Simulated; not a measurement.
Cell and atoms of amorphous W24O72: The frame is taken from the quench, at a set temperature of 300 K (mean kinetic temperature of the stretch 305 K), run with the CHGNet potential and a short-range wall. O atoms were pushed apart under 1.9 Å during the dynamics, to hinder bonds among them. The volume is set by the preparation, not predicted. It is a model cell: composition and starting density were chosen by hand, and all elements were melted together. The stretch lasted under a few ps.

```xyz
96
Lattice="11.6357 0.0000 0.0000 0.0000 11.6357 0.0000 0.0000 0.0000 11.6357" Properties=species:S:1:pos:R:3 pbc="T T T"
W      4.9395     5.1951     0.3560
W      3.1230     1.1859     6.3519
W      1.4584     1.3456    11.1793
W      1.4692    10.2590     4.5558
W      7.0560     7.4856    11.4387
W      0.2448     2.2052     4.7611
W      3.0159     4.0235     8.8896
W     10.6235     6.4306    10.5217
W      3.3487    10.1277     9.8897
W      3.9979     7.2298     7.9342
W      6.5707     2.1182     5.4277
W     11.1566     8.4203     2.0584
W      7.1389     5.4843     4.3836
W     11.3637     4.0809     1.5127
W      1.8620     7.1814     4.9420
W     11.3993     0.7428     7.9863
W      8.7679    10.2927     6.2705
W      9.0697     0.6763     3.2735
W      6.3838     2.7140     1.7335
W     11.0096    10.0604    10.4516
W      6.1850     0.2696     8.5631
W     10.8245     5.7086     4.6596
W      7.3478     9.0669     3.0345
W      2.3599     7.6745    11.3288
O      7.5280     7.1433     3.5278
O      1.3332     4.7886     1.3333
O     10.6863     7.1009     0.8949
O      2.1998     2.2723     5.0474
O      9.7441    10.9673     4.8757
O      6.6067     1.8695     7.3249
O      7.6947     9.4108     5.0350
O      2.9282    11.2726     5.2625
O      3.2401     7.2230     6.2879
O      5.6522     9.1573     3.1708
O      4.6900     4.0896     1.8692
O      5.0970    10.8702     9.8066
O      0.0291    10.6475     8.6207
O     11.5940     4.0695     5.1932
O      6.4444     3.8901     0.2691
O      0.5560     9.7930     3.0144
O      2.4721     0.0693     9.9949
O      2.3007     5.6335     4.2497
O     10.4933     4.8046     0.0146
O      5.7208     7.5310     7.7535
O      5.5189     1.4815     0.9476
O      0.3462     2.7709     2.9207
O      8.1903     1.9002     2.0065
O      7.7120     8.5394     1.2735
O      6.5828     8.8544    10.4272
O      5.5233     5.9111     4.8174
O     10.8486     9.6411     0.7646
O      1.4946     8.0867     1.2250
O      7.1607     1.0913     9.8308
O      1.6030     0.5507     7.2921
O      2.5188     1.0311     0.9041
O      7.8126    10.9275     2.6946
O      0.1808     2.5491     0.1348
O      9.6765     9.0160     7.0384
O      2.6817     8.7052     4.0746
O     10.6269     8.2569     9.9029
O      6.1771     2.2336     3.6005
O      9.6543     8.7610     2.9847
O      5.9423     6.1577    10.5083
O      4.7720     1.4994     5.3951
O      7.1403     4.3765     2.9981
O     11.4419     2.0000     6.5645
O      3.7327     9.1433    11.4632
O     10.4859     5.0288     2.8833
O      0.9959     6.5103    10.6602
O      1.4846     4.7895     8.6514
O      3.0870     2.8979     7.3951
O      0.3145     6.5005     6.0273
O      0.8706     9.1938     5.9001
O      4.0716     4.3958    10.5280
O      7.6689     0.7250     5.0840
O      4.2478     0.5446     7.7429
O      5.8979     6.7183     1.2258
O     11.3063     1.7855     9.3819
O     10.3937     0.1515     2.3528
O      0.5719     0.3180     4.4914
O      4.0473     5.3230     7.8980
O     10.4487     5.5241     9.0670
O      8.5968     6.7039    10.6488
O      7.3230     3.7878     5.5422
O      3.3591     6.2557     0.6345
O      1.5814     9.0645    10.1615
O      3.2752     7.1404     9.6559
O      9.7345     0.1667     7.2930
O      7.1217    10.7900     7.5220
O      0.0966     7.1289     3.6956
O      2.4135     2.5619     9.9997
O      0.2469    11.5118    11.1483
O     10.0590     1.9407     4.2806
O      9.4383    10.7482    10.3433
O      3.5014     9.2141     8.2994
O      9.0672     5.7176     5.1726
```

These are PBE, scalar-relativistic without spin-orbit coupling (plane waves to 420 eV, PAW) values and carry that method's errors. Sampling: the zone centre alone; Fermi-Dirac width 0.02 eV; no spin polarisation.

Question: What static pressure (without the ions' kinetic part) does the frame have on this sampling and cutoff?

Answer: -3.93 GPa

Question: Give the forces on the atoms.

Answer: 
```tsv
atom	Fx	Fy	Fz
W1	0.57	1.11	0.91
W2	1.74	0.53	1.47
W3	0.83	1.54	1.41
W4	-0.82	-1.16	1.08
W5	-0.74	-0.46	-3.38
W6	1.41	-0.37	-1.42
W7	-1.32	-0.53	-0.53
W8	-0.86	-0.26	-1.43
W9	0.75	-0.68	0.46
W10	3.58	-0.63	1.97
W11	-0.59	-1.27	0.89
W12	-2.03	0.19	-0.23
W13	-0.32	0.88	-1.27
W14	5.14	-0.84	-2.96
W15	1.10	-1.22	0.12
W16	-1.39	-1.32	-1.01
W17	0.60	0.24	0.02
W18	-1.07	-1.19	-1.15
W19	-0.05	0.60	-0.44
W20	-1.77	-0.56	-1.40
W21	0.75	3.45	1.58
W22	-0.13	-1.35	1.72
W23	0.52	-0.07	1.28
W24	-0.87	-2.35	1.15
O25	0.03	-0.53	0.76
O26	-3.60	-0.88	0.73
O27	0.13	0.41	0.99
O28	-1.61	-0.36	0.29
O29	-0.28	-0.18	-0.63
O30	-1.02	-1.40	0.05
O31	-0.01	-0.06	-0.13
O32	-0.28	-0.96	-0.78
O33	-2.21	0.54	-2.03
O34	0.16	0.12	-0.41
O35	0.57	0.01	-0.87
O36	-0.42	0.21	-0.69
O37	-0.31	-0.26	1.57
O38	-1.26	2.25	-1.00
O39	1.19	-0.17	0.28
O40	1.14	0.48	1.20
O41	0.63	-1.57	-0.73
O42	-0.24	2.45	0.56
O43	0.25	-0.53	1.31
O44	-2.40	-0.13	0.29
O45	0.01	-0.51	0.30
O46	-0.44	0.63	-0.06
O47	0.12	-0.20	0.77
O48	-0.36	-0.01	-0.19
O49	0.71	-2.03	1.57
O50	0.68	-0.73	0.10
O51	0.26	0.00	-1.50
O52	-0.30	0.11	-0.22
O53	-2.13	-2.07	-2.81
O54	-0.03	0.42	0.23
O55	-1.66	0.65	-1.51
O56	0.34	-0.68	1.19
O57	0.39	0.34	1.75
O58	-1.01	1.17	-1.04
O59	-1.39	-0.94	0.48
O60	0.53	-0.07	0.92
O61	-0.44	0.55	-0.53
O62	1.14	-0.63	-0.46
O63	0.29	0.34	1.32
O64	-0.49	0.58	1.07
O65	0.21	1.43	0.07
O66	-0.08	0.76	-0.91
O67	-0.27	0.72	-1.23
O68	0.08	0.12	1.07
O69	-1.42	0.65	0.72
O70	1.29	-0.51	0.53
O71	0.32	-0.24	0.33
O72	0.14	0.11	-1.36
O73	0.61	1.53	-2.12
O74	-0.56	-0.05	-0.70
O75	0.11	0.75	0.09
O76	1.07	0.02	-0.01
O77	-0.14	-0.91	-0.77
O78	0.14	-0.76	-0.78
O79	-0.08	0.38	-0.25
O80	0.24	-0.33	0.30
O81	0.23	0.54	0.53
O82	0.34	0.62	0.62
O83	0.44	0.68	1.47
O84	-0.29	0.41	-0.30
O85	0.02	1.37	-1.26
O86	0.46	0.85	0.78
O87	0.78	-0.33	-0.36
O88	0.54	0.46	1.05
O89	0.83	-0.49	-0.07
O90	0.45	0.30	-0.18
O91	-0.70	-0.47	0.80
O92	1.41	1.31	0.79
O93	-0.71	0.01	0.43
O94	0.73	-0.54	-0.19
O95	-0.10	0.62	0.09
O96	2.22	0.35	-0.15
```
(forces in eV/Å)
